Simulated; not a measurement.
Structures of equal composition on the (0001) surface of wurtzite CdS (Cd plane on top): 2x2 Mg adatom at H3; 2x2 Mg adatom at T4. The slabs share one bottom face, and each structure is named by its start. These are constructed structures in small cells; real faces may alloy, dewet or reconstruct in larger ones, and not all known structures of the face are among them. Slabs of about 14 Å with all that they carry, Fermi-Dirac smearing of 0.025 eV. Bottom of the slabs: H caps. Relaxed from the named starts with such symmetry as they have, on meshes of like density; energies extrapolated to zero smearing; no spin-orbit coupling, no U. Spin-polarised runs, if any, are marked in brackets, and their order is one that fits the cell; the others ran without spin.

Host crystal: wurtzite CdS, with a band gap (PBE, scalar-relativistic without spin-orbit coupling).

Computed with PBE (plane waves to 420 eV, PAW).

Q: Rank these by energy per 1x1 cell (lowest first), as PBE gives it.

A: 2x2 Mg adatom at H3 (0.000 eV (rearranged in relaxation, with an atom moving by 3.2 Å: 3 Mg–S bonds formed and 3 Cd–S bonds broke, so this is no longer a plain adatom at H3, and the gap to T4 is no plain site preference), gap 0.44 eV on the mesh), 2x2 Mg adatom at T4 (0.366 eV, no gap over 0.04 eV on the mesh)
